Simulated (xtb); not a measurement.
xtb 6.7.1, GFN2-xTB: Zr(Cl)(NH2)(Me)2 ([CH3][Zr]([CH3])([NH2])[Cl]), 13 atoms. The geometry is a generated start, not checked to be a minimum at this level.

* **method**: GFN2-xTB
* **--acc**: 1 (default)
* **--etemp (K)**: 300 (default)
* **detailed input (--input)**: none: ANC optimiser, Lindh (1995) Hessian, microcycle=20, maxdispl=1.0, hlow=0.01 (default)
* **basis functions**: 40
* **valence electrons**: 32

```xyz
13

Zr     0.4580     0.0862    -0.1057
Cl     2.0481     1.2204    -1.3568
N      1.3786    -0.9957     1.3310
H      1.5034    -0.6150     2.2798
H      2.2671    -1.4444     1.0758
C     -0.6816    -1.2078    -1.5180
H     -1.4707    -0.6285    -2.0322
H     -1.1608    -2.0884    -1.0634
H      0.0188    -1.5728    -2.2925
C     -0.9124     1.5938     0.8053
H     -0.3173     2.3997     1.2736
H     -1.5884     1.1906     1.5760
H     -1.5429     2.0620     0.0271
```

Charge 0 and multiplicity 1 are set for this test and not shown to be the ground state.

The structure is relaxed from this start with --opt LEVEL for the levels crude, sloppy, loose, lax, normal, tight, vtight, extreme, once each. Up to the end of the extreme run atoms move by at most 0.89 Å along an axis.

**Question.** Choose the cheapest level whose final energy lies within 5 meV of that of extreme.

**Answer.** lax: 22 cycles against 53, ending 2.7 meV above.

```
level    cycles  energy above the extreme run (meV)  gradient norm (eV/Å)
-------  ------  ----------------------------------  --------------------
crude         1                                  46                  0.18
sloppy        1                                  46                  0.18
loose         1                                  46                  0.18
lax          22                                 2.7                 0.039
normal       30                                0.54                 0.051
tight        33                                0.42                 0.029
vtight       45                               0.015                0.0027
extreme      53                                   —               0.00097
```
